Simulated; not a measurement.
Na2S: band gap against strain

Na2S (antifluorite, Fm-3m, 22.900 Å³/atom at rest) under an equal strain ε in the (111) plane with the normal axis free, as in a coherent film. PBEsol in a plane-wave DFT program (PAW, default set), 420 eV, 9×9×9 Γ-centred mesh, Fermi-Dirac smearing 0.05 eV; ions are relaxed within the symmetry of each cell. Gaps are the smallest over the k-mesh and a band path, without spin-orbit coupling; in all rows the valence edge lies at Γ and the conduction edge at Γ.

Here s stands for strain and Eg for gap.

| strain (%) | gap (eV) |
|---|---|
| 0.00 | 2.428 |
| 0.42 | 2.398 |
| 0.83 | 2.368 |
| 1.25 | 2.338 |
| 2.50 | ? |

Taking a straight line for Eg over the 4 complete rows: Means: s 0.62500, Eg 2.3830. About the means, the sum of products is -0.062400 and the sum of squares of s is 0.86530; the slope is their ratio. Least squares gives Eg = 2.4281 - 0.07211·s. Residuals (row less fit): -0.0001, 0.0002, -0.0002, 0.0000; standard error 0.0002 (degrees of freedom: 2). Over these rows the gap moves by -7.2 eV per unit strain.

What does the fit predict for Eg at s = 2.50, and how far is the calculated value from it?

Eg = 2.4281 - 0.07211 × 2.50 = 2.2478 eV. The calculation gives 2.248 eV, which the fit meets to the printed digits. The row lies outside the fitted rows, so this is an extrapolation. The fitted rows scatter only by rounding.

Rows are the converged runs of the series near zero and its far end; series whose fitted rows scatter by over a few per cent of the range, as at a crossing or softening among them, aren't shown in this form. Most that stay on the fit to the last digits aren't either.
